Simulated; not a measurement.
1T (CdI2-type) CaI₂, treated with PBE (plane waves, PAW).

Settings: plane-wave cutoff 500 eV, scalar-relativistic PAW data made under PBE.

Computed at the level's own relaxed cell.

### Question
Give the computed volume per atom, equilibrium lattice constant a and lattice parameter c.

### Answer

* **volume per atom**: 46.68 Å³/atom
* **equilibrium lattice constant a**: 4.543 Å
* **lattice parameter c**: 7.834 Å

Note: the cell comes from a level without a dispersion term, which matters for the spacing of layers, chains or molecules; the volume lies 16 % above that of the published cell; the cell has widely spaced layers and the level no dispersion term, so their spacing and the moduli can rest on weak binding.

Spin–orbit coupling is not included.

Computed values are for the static lattice.
